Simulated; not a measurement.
**Bare Pt wire along [111], 13 atoms a period**

These are PBE (plane waves to 420 eV, PAW) values and carry that method's errors. Mesh 1×1×10. No spin polarisation, so a magnetic state wasn't tested. It repeats along c; a and b span vacuum. An idealised model, cut from the bulk lattice. It keeps the symmetry and period of its start, so it need not be a minimum against all distortions. Values not marked SOC lack spin–orbit coupling. Buckling under compression is shut out by symmetry and the short period.

```
Quantity                                                        Value
-----------------------------------------------  --------------------
period along the axis (13 atoms)                              6.319 Å
largest distance between nuclei across the axis                5.42 Å
energy over the bulk Pt                                +1340 meV/atom
PBE gap                                          none (under 0.01 eV)
work function (PBE)                                           5.09 eV
axial stiffness dF/dε                                           78 nN
```

```yaml
crystal:
  lattice:
    - [16.00000, 0.00000, 0.00000]
    - [0.00000, 17.00000, 0.00000]
    - [0.00000, 0.00000, 6.31882]
  atoms:
    - { symbol: Pt, position: [0.35321, 0.42023, 0.00000] }
    - { symbol: Pt, position: [0.35321, 0.57977, 0.00000] }
    - { symbol: Pt, position: [0.39836, 0.50000, 0.33889] }
    - { symbol: Pt, position: [0.44918, 0.41716, 0.66112] }
    - { symbol: Pt, position: [0.44918, 0.58284, 0.66112] }
    - { symbol: Pt, position: [0.50000, 0.34047, 0.00000] }
    - { symbol: Pt, position: [0.50000, 0.50000, 0.00000] }
    - { symbol: Pt, position: [0.50000, 0.65953, 0.00000] }
    - { symbol: Pt, position: [0.55082, 0.41716, 0.33888] }
    - { symbol: Pt, position: [0.55082, 0.58284, 0.33888] }
    - { symbol: Pt, position: [0.60164, 0.50000, 0.66111] }
    - { symbol: Pt, position: [0.64679, 0.42023, 0.00000] }
    - { symbol: Pt, position: [0.64679, 0.57977, 0.00000] }
```
